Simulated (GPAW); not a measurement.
Input and output of a relaxation of cell and atoms for GaAs (F-43m, 2 atoms in the cell) (GPAW).

Method: PBE, GPAW PAW datasets PBE (gpaw-data 1.0.1) (plane waves; GPAW).

```xyz
2
Lattice="0.0000 2.9346 2.9346 2.9346 0.0000 2.9346 2.9346 2.9346 0.0000" Properties=species:S:1:pos:R:3 pbc="T T T"
Ga     0.0000     0.0000     0.0000
As     1.4673     1.4673     1.4673
```

Reference input (self-consistent single point, DFT PBE, plane waves, GPAW PAW datasets PBE (gpaw-data 1.0.1)): mode = pw; ecut = 600 eV; xc = PBE; kpts = 7 7 7; mesh shift (steps) = 0 0 0; occupations.name = methfessel-paxton; occupations.width = 0.2 eV; occupations.order = 0; nbands = -6; convergence.bands = -4; symmetry.symmorphic = false; symmetry.tolerance = 0.0005. This run's input differs from it in these lines:

```diff
@@ -1,2 +1,4 @@
 from ase import Atoms
+from ase.filters import FrechetCellFilter
+from ase.optimize import LBFGS
 from ase.units import GPa
@@ -16,4 +18,4 @@
             occupations={'name': 'methfessel-paxton', 'width': 0.2, 'order': 0},
-            nbands=-6,
-            convergence={'bands': -4},
+            nbands=-8,
+            convergence={'density': 1e-05},
             symmetry={'symmorphic': False, 'tolerance': 0.0005},
@@ -23,2 +25,10 @@
 atoms.calc = calc
+
+target = FrechetCellFilter(atoms)
+
+opt = LBFGS(target, logfile='-')
+converged = opt.run(fmax=0.03, steps=40)
+print('Relaxation converged:', converged)
+print('Cell:', atoms.cell.cellpar().round(4))
+print(atoms.get_scaled_positions().round(5))
```

Log, with long lists cut:

```
     iter     time        total  log10-change:
                         energy   eigst   dens
iter:   1 --:--:--    -8.315722
iter:   2 --:--:--    -8.299364   -2.93  -0.87
iter:   3 --:--:--    -8.249314   -2.16  -0.90
iter:   4 --:--:--    -8.244289   -4.00  -1.34
iter:   5 --:--:--    -8.236659   -2.94  -1.38
iter:   6 --:--:--    -8.236085   -4.98  -2.16
iter:   7 --:--:--    -8.236064c  -5.47  -2.50
iter:   8 --:--:--    -8.236044c  -5.55  -2.81
iter:   9 --:--:--    -8.236045c  -6.94  -3.38
iter:  10 --:--:--    -8.236045c  -8.00c -3.40
iter:  11 --:--:--    -8.236049c  -6.62  -3.39
iter:  12 --:--:--    -8.236049c  -7.89c -3.71
iter:  13 --:--:--    -8.236049c  -8.07c -4.12
iter:  14 --:--:--    -8.236049c  -9.00c -4.21
iter:  15 --:--:--    -8.236049c  -9.03c -4.22
iter:  16 --:--:--    -8.236049c -10.32c -4.38
iter:  17 --:--:--    -8.236049c  -8.76c -4.40
iter:  18 --:--:--    -8.236049c -10.22c -4.70
iter:  19 --:--:--    -8.236049c -10.31c -4.78
iter:  20 --:--:--    -8.236049c -11.08c -5.11c
Converged after 20 iterations.

Dipole moment: (-3.283022, -3.283022, -3.283022) |e|*Ang

Energy contributions relative to reference atoms: (reference = -114387.645129)

Kinetic:        +13.772623
Potential:      -12.789944
External:        +0.000000
XC:              -9.234935
Entropy (-ST):   -0.001237
Local:           +0.016826
SIC:             +0.000000
--------------------------
Free energy:     -8.236667
Extrapolated:    -8.236049

Showing only first 2 kpts
 Kpt  Band  Eigenvalues  Occupancy
  0     2      3.82662    1.45555
  0     3      3.82662    1.45555
  0     4      3.82662    1.45555
  0     5      7.54759    0.00000

  1     2      3.15137    2.00000
  1     3      3.15137    2.00000
  1     4      5.84758    0.00000
  1     5      6.83665    0.00000

Fermi level: 3.91233

No gap
   [... lines left out ...]
Atomic positions and initial magnetic moments
Free energy:     -8.244213
Fermi level: 4.00016
No gap
Atomic positions and initial magnetic moments
Free energy:     -8.259548
Fermi level: 4.47921
Gap: 0.147 eV
   [... lines left out ...]
    -0.000000    -0.000896     0.000000
     0.000000     0.000000    -0.000896

Forces in eV/Ang:
  0 Ga    0.00000    0.00000    0.00000
  1 As    0.00000   -0.00000    0.00000

LBFGS:    2 --:--:--       -8.259548        0.021455
Relaxation converged: True
Cell: [ 4.0764  4.0764  4.0764 60.     60.     60.    ]
[[0.   0.   0.  ]
 [0.25 0.25 0.25]]
Energy (eV): -8.259048
Stress (GPa, Voigt): [-0.1435 -0.1435 -0.1435  0.      0.     -0.    ]
```

The run converged. GPAW prints stress with tension positive. 

Summary of the result:
- Free energy E − TS (from the program's reference atoms): -8.2595 eV
- Fermi level (on the code's own zero): 4.48 eV
- Pressure: 0.14 GPa
- Final cell: a = 4.0764 Å, b = 4.0764 Å, c = 4.0764 Å, α = 60.00°, β = 60.00°, γ = 60.00°
- Final volume per atom: 23.95 Å³
- Relaxation steps: 2

The starting cell comes from a database of computed structures (which also holds hypothetical and non-ambient phases and stackings), without a prior relaxation at this level. Its lattice was rescaled by a random factor within 2.5 % of one. The relaxation keeps the symmetry of its start, so its end need not be a minimum. The run gives no clean gap (levels at the Fermi energy touch, overlap or are partly filled at this smearing), which alone does not show that the compound is a metal. The log's line on a gap gives a spacing of levels on this mesh, which the program prints for metals too.
